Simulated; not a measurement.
A 119-atom cell of O vacancy in beta Ga2O3, charge 0, off equilibrium (a step of a relaxation). All values below come from PBE, PAW (plane waves to 420 eV). 2×2×2 shifted k-points, no spin polarisation. The relaxation began from the geometry relaxed at the charge before, with small random moves.

```
119
Lattice="12.455 0.000 0.002 0.000 9.250 0.000 -2.785 0.000 11.420" Properties=species:S:1:pos:R:3 pbc="T T T"
Ga    -0.053     0.255     4.509
Ga     1.545     1.554     1.800
Ga     3.275    -0.005     3.921
Ga     4.821     1.544     1.179
Ga     6.164     1.544     4.555
Ga     7.742    -0.013     1.777
Ga     9.358     1.528     3.884
Ga    11.042     0.014     1.173
O      1.866     0.011     0.627
O      1.376    -0.001     3.219
O      3.466     1.541     2.494
O      2.970     1.541     5.093
O      5.813    -0.006     1.468
O      5.223    -0.017     4.243
O      8.091     1.545     0.631
O      7.536     1.542     3.233
O      9.675     0.042     2.490
O      9.241     0.025     5.078
O     12.020     1.547     1.556
Ga    -1.379     0.003    10.249
Ga     0.163     1.529     7.511
Ga     1.909    -0.001     9.630
Ga     3.431     1.543     6.887
Ga     4.847     1.546    10.247
Ga     6.374     0.000     7.503
Ga     8.132     1.542     9.623
Ga     9.673     0.000     6.892
O     -2.385     1.546     9.971
O      0.470     0.007     6.331
O     -0.012     0.003     8.939
O      2.081     1.542     8.211
O      1.565     1.544    10.803
O      4.435    -0.001     7.179
O      3.852     0.000     9.963
O      6.721     1.542     6.327
O      6.211     1.544     8.932
O      8.295     0.007     8.193
O      7.783     0.008    10.797
O     10.661     1.536     7.183
Ga    -0.061     2.826     4.524
Ga     1.520     4.631     1.810
Ga     3.268     3.090     3.917
Ga     4.812     4.636     1.177
Ga     6.242     4.629     4.531
Ga     7.747     3.103     1.778
Ga     9.582     4.594     3.916
Ga    11.056     3.089     1.170
O     -0.948     4.540     4.234
O      1.866     3.088     0.621
O      1.385     3.079     3.207
O      3.450     4.632     2.487
O      2.958     4.634     5.091
O      5.815     3.093     1.470
O      5.219     3.102     4.244
O      8.119     4.633     0.625
O      7.627     4.615     3.232
O      9.676     3.056     2.491
O      9.246     3.042     5.082
O     12.032     4.634     1.446
Ga    -1.377     3.090    10.241
Ga     0.150     4.620     7.475
Ga     1.906     3.087     9.629
Ga     3.433     4.630     6.880
Ga     4.851     4.631    10.244
Ga     6.372     3.086     7.502
Ga     8.133     4.625     9.624
Ga     9.674     3.074     6.902
O     -2.382     4.629     9.948
O      0.475     3.069     6.331
O     -0.010     3.086     8.936
O      2.069     4.627     8.194
O      1.560     4.633    10.798
O      4.434     3.086     7.178
O      3.851     3.090     9.961
O      6.738     4.621     6.326
O      6.216     4.623     8.931
O      8.291     3.077     8.197
O      7.780     3.079    10.800
O     10.649     4.621     7.182
Ga    -0.021     6.167     4.516
Ga     1.514     7.719     1.811
Ga     3.284     6.167     3.921
Ga     4.806     7.702     1.180
Ga     6.246     7.707     4.532
Ga     7.776     6.171     1.808
Ga     9.580     7.693     3.916
Ga    11.049     6.179     1.150
O     -0.955     7.787     4.239
O      1.866     6.174     0.625
O      1.367     6.166     3.214
O      3.446     7.707     2.489
O      2.959     7.702     5.091
O      5.829     6.170     1.476
O      5.245     6.169     4.240
O      8.121     7.708     0.625
O      7.628     7.721     3.232
O      9.702     6.177     2.480
O      9.221     6.155     5.079
O     12.033     7.720     1.445
Ga    -1.376     6.170    10.244
Ga     0.147     7.709     7.472
Ga     1.901     6.170     9.618
Ga     3.433     7.708     6.880
Ga     4.852     7.708    10.244
Ga     6.381     6.169     7.496
Ga     8.137     7.715     9.621
Ga     9.660     6.163     6.885
O     -2.379     7.713     9.948
O      0.470     6.163     6.316
O     -0.020     6.167     8.917
O      2.068     7.711     8.194
O      1.556     7.705    10.799
O      4.442     6.168     7.178
O      3.851     6.170     9.954
O      6.739     7.714     6.326
O      6.216     7.713     8.930
O      8.290     6.167     8.193
O      7.773     6.171    10.779
O     10.646     7.705     7.184
```

Q: Which atoms (counted from 1) feel the largest forces, and how much energy is released by the end of this relaxation?

A: 
```tsv
atom	Fx	Fy	Fz	size (eV/Å)
Ga1	-0.03	-0.38	0.16	0.41
Ga40	0.09	0.34	-0.04	0.36
O50	-0.20	-0.04	0.11	0.23
Ga46	-0.02	0.22	-0.03	0.22
```
Relaxation lowers the energy by 0.028 eV.
